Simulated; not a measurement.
```
Ru
1.0
    2.69534     0.00000     0.00000
   -1.34767     2.33423     0.00000
    0.00000     0.00000    26.31841
Ru
12
Direct
  0.00000   0.00000   0.00000
  0.33333   0.66667   0.08188
  0.66667   0.33333   0.16681
  0.00000   0.00000   0.25000
  0.33333   0.66667   0.33319
  0.66667   0.33333   0.41812
  0.00000   0.00000   0.50000
  0.66667   0.33333   0.58188
  0.33333   0.66667   0.66681
  0.00000   0.00000   0.75000
  0.66667   0.33333   0.83319
  0.33333   0.66667   0.91812
```

Computed with PBE (plane waves to 420 eV, PAW). Scalar-relativistic, without spin–orbit coupling; the runs are not spin-polarised. Its k-point mesh 27×27×4, Fermi–Dirac width 0.1 eV.

### Question
This stack holds a planar fault. Which, and at what energy?

### Answer
2 × twin boundary in 3C of Ru (in a parent form that need not be the stable one), layers hccccchccccc; about -230 mJ/m² each.
